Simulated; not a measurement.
Results of r²SCAN (plane waves, PAW) for fcc Yb.

Numerical settings: plane-wave cutoff 600 eV, 20×20×20 k mesh, Fermi–Dirac smearing of the program's default width, no spin polarisation, scalar-relativistic PAW data made under PBE.

Computed at the level's own relaxed cell.

Hill averages of the elastic tensor: K = 19.4 GPa, G = 8.4 GPa. The crystal is strongly anisotropic, so G is only a midpoint between distant bounds (Reuss 3.9 GPa, Voigt 12.9 GPa). Volume 35.199 Å³/atom, mean atomic mass 173.040 u.

### Question
Work out the density, the sound velocities of a polycrystal and the elastic Debye temperature at this level.

### Answer
ρ = 1.66054 × 173.040/35.199 = 8.163 g/cm³. v_l = √[(K + 4G/3)/ρ] = 1.936 km/s and v_t = √(G/ρ) = 1.014 km/s. The mean follows from 3/v_m³ = 1/v_l³ + 2/v_t³: v_m = 1.134 km/s. Θ_D = (ħ/k_B) v_m (6π²/V)^(1/3) = 76.38 K Å s/km × 1.134 × 1.1893 Å⁻¹ = 103 K, counting all atoms of the cell. The shear velocity and Θ_D are rough, since the bounds on G lie far apart. The density is well above that measured for ytterbium, because this level's relaxed cell is too small.
